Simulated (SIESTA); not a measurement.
## Several settings converged on the (100) slab of InCu2 (cut from a parent of space group no. 194; 6 atoms in the cell)

```
Cu2In
1.0
    4.46811     0.00000     0.00000
    0.00000     5.38432     0.00000
    0.00000     0.00000    16.57970
In Cu
2 4
Direct
  0.25000   0.75000   0.42220
  0.25000   0.25000   0.57780
  0.75000   0.00000   0.50000
  0.75000   0.50000   0.50000
  0.25000   0.25000   0.42220
  0.25000   0.75000   0.57780
```

Base method: GGA PBEsol, numerical atomic orbitals DZP, PseudoDojo PBEsol standard norm-conserving potentials (rewritten from UPF to PSML) in SIESTA 5.4.2.

Base settings: XC.functional = GGA; XC.authors = PBEsol; potentials = PseudoDojo PBEsol standard; PAO.BasisSize = DZP; PAO.EnergyShift = 0.005 Ry; MeshCutoff = 400 Ry; kgrid.MonkhorstPack = 4 3 1; OccupationFunction = FD; ElectronicTemperature = 1160.45 K; MaxSCFIterations = 150.

Core times come from one kind of shared machine, to one figure; runs under 30 s give none.

**The vacuum**

The mesh stays at the base's, so the ladder's end is converged at best in this setting alone.

Only quantities that move along the ladder and can be compared are tabulated; forces are left out, as grid noise moves with the cell. All steps have a single k-point along the vacuum. At the smallest vacuums the slabs couple and the bands disperse in that direction, so those rows mix the slabs' interaction with an error of k-point sampling, and neither their sign nor their size measures the interaction alone.

| vacuum between outermost atoms (Å) | free energy less the last step's (meV/atom) | core time / last (rough) |
|---|---|---|
| 3.0 | 113.58 | 0.8 |
| 5.0 | 11.42 | 0.7 |
| 7.0 | 2.01 | 0.7 |
| 10.0 | 0.09 | 0.8 |
| 14.0 | -0.05 | 0.9 |
| 30.0 | 0.00 | 1 |

Smallest vacuum between outermost atoms (Å) that holds the free energy within 0.5 meV/atom of the last step, with all finer ones: 10.0; the step before is off by 2.0 meV/atom.

**The k-point mesh**

Only quantities that move along the ladder and can be compared are tabulated.

```csv
kgrid.MonkhorstPack,free energy less the last step's (meV/atom),largest difference of a force vector from the last step's (eV/Å)
2 1 1,496.13,0.451
3 2 1,-15.41,0.589
4 3 1,-22.68,0.046
4 4 1,-16.43,0.094
6 5 1,-4.50,0.045
19 16 1,0.00,0.000
```

Coarsest kgrid.MonkhorstPack that holds the forces within 0.02 eV/Å: not settled: the last two steps still differ by 0.045 eV/Å, over half the tolerance, so the ladder does not show it.

Coarsest kgrid.MonkhorstPack that holds the free energy within 5 meV/atom: not settled: the last two steps still differ by 4.5 meV/atom, over half the tolerance, so the ladder does not show it.

**The cutoff of the real-space grid**

The mesh stays at the base's, so the ladder's end is converged at best in this setting alone.

Only quantities that move along the ladder and can be compared are tabulated.

```csv
MeshCutoff,free energy less the last step's (meV/atom),largest difference of a force vector from the last step's (eV/Å),core time / last (rough)
200 Ry (208 Ry used),-8.80,0.010,0.1
280 Ry (319 Ry used),-2.87,0.007,0.2
400 Ry (402 Ry used),-1.30,0.001,0.3
480 Ry (494 Ry used),-0.69,0.000,0.4
800 Ry (834 Ry used),0.00,0.000,1
```

Coarsest MeshCutoff that holds the forces within 0.005 eV/Å of the last step, with all finer ones: 400 Ry (402 Ry used), at about 0.3 of the last step's time; the step before is off by 0.007 eV/Å.

Coarsest MeshCutoff that holds the free energy within 5 meV/atom of the last step, with all finer ones: 280 Ry (319 Ry used), at about 0.2 of the last step's time; the step before is off by 8.8 meV/atom.

On the base run: the starting cell comes from a database of computed structures (which also holds hypothetical and non-ambient phases and stackings), without a prior relaxation at this level. The slab is cut from that crystal, and its faces are unrelaxed. Its lattice was rescaled by up to half a per cent. Spin polarisation is off. Values carry the incompleteness of an atom-centred basis. Without a gap this mesh is coarse (it stands for a supercell whose shortest in-plane vector is 16 Å).
